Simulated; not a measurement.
Step 2 of the relaxation of Be interstitial in zinc-blende BN, charge +2: positions (Å) and forces (eV/Å). The numbers are results of PBE, PAW (plane waves to 420 eV), not measurements. 2×2×2 shifted k-points, no spin polarisation. The relaxation began from host sites, with small random moves. Other starts of this defect can end lower.

```
65
Lattice="7.2497 0.0000 0.0000 0.0000 0.0000 -7.2497 0.0000 7.2497 0.0000" Properties=species:S:1:pos:R:3:forces:R:3 pbc="T T T"
B     -0.0264    -0.0171     0.0289    0.5223    0.1765   -0.5736
B     -0.0834     1.8237    -1.7907   -1.6042   -0.4938   -0.3795
B      1.7802     1.8362     0.0451    1.1097   -0.8270    2.8970
B      1.8231    -0.1021    -1.8060   -0.1623   -1.0738   -0.2875
N      0.9166     2.7146    -0.8684   -0.3297    0.0448   -1.4929
N      0.8989     0.8968    -2.7411    0.2145    0.3005    0.7932
N      2.7343     0.8887    -0.9065   -0.9541    0.5783   -0.2320
N      2.7418     2.7330    -2.6994   -0.3650    0.1551   -0.7897
B     -0.0003     3.6036     0.0272   -1.0335    1.6943    0.3818
B      0.0012     5.4335    -1.8096   -0.5801    0.0033   -0.0646
B      1.8215     5.4297    -0.0095   -0.2816    0.2657    0.9679
B      1.8005     3.6873    -1.8167    0.7555    2.7008    0.5265
N      0.8968     6.3103    -0.9134    0.3445    0.9377    0.4135
N      0.8959     4.5500    -2.7254    0.4629   -0.8949    0.3794
N      2.7378     4.5594    -0.8757   -0.4328   -1.0113   -1.0082
N      2.7157     6.3186    -2.7317    0.5002    0.5526    0.5435
B     -0.0081    -0.0310    -3.6259   -0.6077   -0.0809   -0.9069
B     -0.0197     1.8083    -5.4285    0.2069   -0.0135   -0.2630
B      1.7946     1.8096    -3.7395    0.4712   -0.2143   -0.7087
B      1.8218     0.0089    -5.4522   -0.0925   -0.7201    0.5398
N      0.9204     2.7259    -4.5283   -0.7209    0.1121   -0.3897
N      0.9095     0.8839    -6.3292   -0.2652    0.9186   -0.6250
N      2.7135     0.9243    -4.5483    0.4934   -0.4549    0.2090
N      2.7203     2.7537    -6.3269   -0.1667   -0.9804   -0.7267
B      0.0016     3.6456    -3.6343   -0.2222   -0.2007    0.0875
B     -0.0030     5.4386    -5.4409   -0.0146   -0.1232    0.2058
B      1.8114     5.4402    -3.6314    0.1561   -0.1430   -0.3409
B      1.8124     3.6305    -5.4485    0.0235    0.5888    0.5201
N      0.9122     6.3277    -4.5270   -0.1782    0.7948   -0.0881
N      0.8962     4.5211    -6.3336    0.3269   -0.0092   -0.6005
N      2.7151     4.5527    -4.5419    0.1064   -1.0683    0.6445
N      2.7298     6.3456    -6.3240   -0.3778    0.4103   -0.9982
B      3.6587    -0.0034     0.0193    0.0805   -0.7603    0.5078
B      3.6596     1.8091    -1.8047    3.5784   -0.0935    0.1007
B      5.4348     1.8229     0.0030   -0.0681   -0.2060    0.3929
B      5.4239    -0.0109    -1.8336    0.5162    0.0086    0.8888
N      4.5556     2.7169    -0.8898   -1.1406    0.3811   -0.3322
N      4.5452     0.8838    -2.7244   -0.6437    0.9934    0.1384
N      6.3260     0.9107    -0.8798    0.4935   -0.2229   -0.8428
N      6.3358     2.7269    -2.7253    0.4704    0.0775    0.6364
B      3.6377     3.6663     0.0483    0.0682   -0.6840   -0.8271
B      3.6580     5.4254    -1.8056   -0.6818    0.4779    0.0801
B      5.4393     5.4382    -0.0046    0.2023    0.0823    0.4830
B      5.4355     3.6439    -1.7905   -0.0029   -0.1321   -0.4944
N      4.5445     6.3423    -0.8973   -0.3681    0.3121   -0.3869
N      4.5268     4.5467    -2.7083    0.3515   -0.7200   -0.1314
N      6.3406     4.5413    -0.9148    0.5399   -0.7572    0.4793
N      6.3419     6.3420    -2.7106    0.3065    0.2073   -0.0923
B      3.6579    -0.0197    -3.6303   -0.8219    0.3523   -0.1192
B      3.6290     1.8119    -5.4608    0.0183    0.4765    0.6655
B      5.4503     1.8281    -3.6298   -0.3442   -0.4642   -0.0494
B      5.4440    -0.0036    -5.4218   -0.3602    0.1001   -0.4259
N      4.5413     2.7318    -4.5177   -0.2970   -0.4585   -0.3377
N      4.5190     0.9257    -6.3478    0.4057   -0.4090    0.0831
N      6.3307     0.9154    -4.5392    0.6476   -0.2536    0.6263
N      6.3450     2.7138    -6.3515    0.0690    0.0531    0.5394
B      3.6702     3.6365    -3.6459   -0.4116    1.0469   -0.1619
B      3.6053     5.4437    -5.4312    0.8535    0.1479    0.0357
B      5.4410     5.4451    -3.6139    0.0077   -0.1454   -0.3333
B      5.4313     3.6379    -5.4190    0.3764    0.1268   -0.4192
N      4.5371     6.3461    -4.5255   -0.0416   -0.0865   -0.0951
N      4.5377     4.5456    -6.3334   -0.0073   -0.0469    0.2082
N      6.3449     4.5365    -4.5252   -0.0211   -0.0317   -0.0115
N      6.3469     6.3465    -6.3393   -0.2858   -0.1789    0.1412
Be     1.8278     1.8306    -1.8556   -0.7941   -1.1178    0.4196
```

The cell's energy here lies 0.95 eV above the relaxed end, reached after 4 steps.
